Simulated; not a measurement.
Consider SiO$_{2}$ (space group P4_32_12, No. 96; a = 5.0302 Å, c = 7.0128 Å).

All numbers come from PBEsol (PAW; 420 eV plane waves; scalar-relativistic without spin-orbit coupling).

One change was made to it. Results:

```tsv
quantity	base	after
lattice parameter a	5.030 Å	5.157 Å
electron mass	0.54 mₑ (at Γ)	0.56 mₑ (at Γ)
```

Q: Name the change that was made.
(A) pressure 3 GPa
(B) pressure −1 GPa
(C) pressure 7.5 GPa
(D) pressure −2 GPa

A: B, pressure −1 GPa. For comparison, the electron mass in the other runs: pressure 7.5 GPa gives 0.47 mₑ (at Γ); pressure −2 GPa gives 0.58 mₑ (at Γ); pressure 3 GPa gives 0.49 mₑ (at Γ).

The levels and masses belong to the bands next to the band gap. Load acts through the strain it causes; cell and atoms are relaxed under it. Masses are band curvatures over ±0.01 Å⁻¹ around the edge. No phonon test of stability was made. Competing high-pressure phases were not computed.
